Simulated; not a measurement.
Substrate model: beta-cristobalite SiO2(111) with single silanols, 2x2 cell, lowest Si atoms H-capped and held; cell 10.3 x 10.3 Å at 60°; in-plane lattice constant set by hand; about 7 Å thick over the host's atoms, 24 atoms held. Level of theory: PBE-D3(BJ) (plane waves to 420 eV, PAW). k mesh 1 x 1 x 1. The slab states were run without spin polarisation. Slab thickness, cell and mesh are as stated and are not converged limits. Energies are static: no zero-point or thermal part. Each state was relaxed from one prepared geometry.

One SiCl4 a cell is brought to beta-cristobalite SiO2(111) with single silanols. Relaxed result near the molecule:

```
atom    x (Å)  y (Å)   z (Å)
------  -----  -----  ------
H(51)   7.177  3.578   9.630
H(53)   2.830  4.774   9.791
Si(a0)  5.220  4.217  12.044
Cl(a1)  5.353  2.571  10.841
Cl(a2)  6.984  4.483  13.023
Cl(a3)  3.713  3.929  13.383
Cl(a4)  4.827  5.871  10.921
```

**Question.** What is the adsorption energy against the free SiCl4 and the slab before, and how much of it is dispersion?

**Answer.** -0.39 eV (negative: bound); the D3 term gives -0.35 eV of it. Its closest contacts to the rest of the cell: Cl(a1)...H(51) 2.41 Å, Cl(a4)...H(53) 2.54 Å, Si(a0)...H(51) 3.17 Å.

The cristobalite slab is an idealised model of a hydroxylated silica surface, not a relaxed bulk phase.
